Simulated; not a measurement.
## A computed series for ZrN: response to strain

Base system: ZrN in the rock salt structure (space group Fm-3m, No. 225; a = 4.595 Å; relaxed with 0.1 eV smearing). Axes: x, y, z lie along the cube axes.

Strains are applied to the cell and any free atomic positions relax; under biaxial strain the out-of-plane vector relaxes too.

Level of theory: PBE, no spin-orbit coupling.

Candidates:
(a) tensor shear ε_xz = −0.15 %
(b) biaxial strain +1.87 %, plane normal [001], relaxed out of plane
(c) tensor shear ε_yz = +1.47 %
(d) tensor shear ε_xy = −3.91 %

Notes on the quantities. energy relative to the base: free energy F.

Task: Order them by energy relative to the base, highest first.

Result: (d) tensor shear ε_xy = −3.91 % (+28 meV/atom), (b) biaxial strain +1.87 %, plane normal [001], relaxed out of plane (+15 meV/atom), (c) tensor shear ε_yz = +1.47 % (+4.0 meV/atom), (a) tensor shear ε_xz = −0.15 % (0.0 meV/atom)

No phonon test of stability was made. The final runs are not spin-polarised. An odd electron count without spin: ZrN.
